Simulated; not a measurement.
Start from La (space group P6_3/mmc, No. 194; a = 3.7703 Å, c = 12.0810 Å).

(Cell as relaxed with PBE.)

Levels (PAW): PBE (420 eV, no spin-orbit coupling); r2SCAN (500 eV, no spin-orbit coupling).

Each level relaxes its own structure.

```csv
base,PBE,r2SCAN
volume per atom,37.18 Å³,37.33 Å³
lattice parameter a,3.770 Å,3.786 Å
band gap,zero,zero
```

It is then changed as follows: full substitution La → Ce; the structure is relaxed again.

| quantity | PBE | r2SCAN |
|---|---|---|
| lattice parameter a | 3.360 Å | 3.305 Å |
| c/a ratio | 3.287 | 3.306 |
| band gap | zero | zero |

PBE's lattice parameter a lies 0.055 Å above r2SCAN's (1.7 %); PBE's c/a ratio lies 0.0184 below r2SCAN's; the two agree on the band gap. Neither level is exact; r2SCAN is the comparison here, not a measurement.

The 4f electrons are in the valence with no U and their state was not checked, so volumes and moments can be off. No phonon test of stability was made. Starting moments died away, wholly or in part, for La → Ce; another magnetic solution may exist. The final runs are not spin-polarised, so the cerium cells above are those of a non-magnetic, collapsed state. Real double-hcp cerium (β-Ce) has local 4f moments and a clearly larger volume.
